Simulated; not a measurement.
Starting structure for a constructed model of the (0001) surface of hcp Ti, a layer of Pt in place of the third plane (bottom of the slab: a bare face, its two planes held).

```yaml
crystal:
  lattice:
    - [2.93864, 0.00000, 0.00000]
    - [-1.46932, 2.54493, 0.00000]
    - [0.00000, 0.00000, 27.50000]
  atoms:
    - { symbol: Ti, position: [0.66667, 0.33333, 0.29380] }
    - { symbol: Ti, position: [0.33333, 0.66667, 0.37838] }
    - { symbol: Ti, position: [0.66667, 0.33333, 0.46295] }
    - { symbol: Pt, position: [0.33333, 0.66667, 0.54229] }
    - { symbol: Ti, position: [0.66667, 0.33333, 0.62162] }
    - { symbol: Ti, position: [0.33333, 0.66667, 0.70620] }
```

Level of theory: PBE (plane waves to 420 eV, PAW).

Set-up: 6 atoms, 11.3 Å thick at the start; mesh 15x15x1; 0.1 eV smearing; dipole correction on; 2 atoms held, the rest relaxed; start symmetry kept, larger cells not searched; no spin, no spin-orbit, no U. Held atoms (counted from 1): 1, 2.

Task: Which atoms move most when this structure relaxes, how far, and what energy is gained?

Result: the energy falls by 0.075 eV. In PBE it is, or lies within 0.01 eV a 1x1 cell of, the lowest of the 2 structures of its composition computed so far; larger cells were not tried. Moves over a fifth of the largest (Å, atoms counted from 1):

```csv
atom,Δx,Δy,Δz
Ti6,0.00,0.00,-0.21
```

Path of the relaxation:

| step | E − E_final (eV) | largest force component (eV/Å) |
|---|---|---|
| 1 | 0.075 | 0.706 |
| 2 | 0.022 | 0.590 |
| 3 | 0.001 | 0.061 |
| 4 | 0.000 | 0.004 |
